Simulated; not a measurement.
The reference is AlN in the zinc blende structure (space group F-43m, No. 216; a = 4.403 Å). Axes: x, y, z lie along the cube axes.

Computed with PBE, scalar-relativistic without spin-orbit coupling.

Before the change:

- Valence-band top at Γ: 0.00, 0.00, 0.00 eV
- Band gap: 3.31 eV

Perturbation: biaxial strain +2.50 %, plane normal [001], relaxed out of plane (Cartesian); in-plane vectors clamped, the third vector and the atoms free.

Question: What happens to the in-plane stress?

Answer: The mean in-plane stress (compression positive) amounts to -6.1 GPa.

Question: What does the calculation give for the valence-band top at Γ after the change?

Answer: The valence-band top at Γ (three highest levels, from the VBM) changes from 0.00, 0.00, 0.00 eV to 0.00, -0.20, -0.20 eV.

Question: Predict the new ratio −ε⊥/ε∥.

Answer: The ratio −ε⊥/ε∥ amounts to 1.13.

Question: Estimate the effect on the band gap.

Answer: The band gap drops by 0.27 eV to 3.04 eV.

Question: Estimate the effect on the hole mass.

Answer: The hole mass amounts to 0.29 mₑ out of plane, 1.4 mₑ in plane (at Γ).

Masses are band curvatures over ±0.01 Å⁻¹ around the edge. Whether these cells are dynamically stable was not tested. This is not the structure that AlN has at room temperature and ambient pressure.
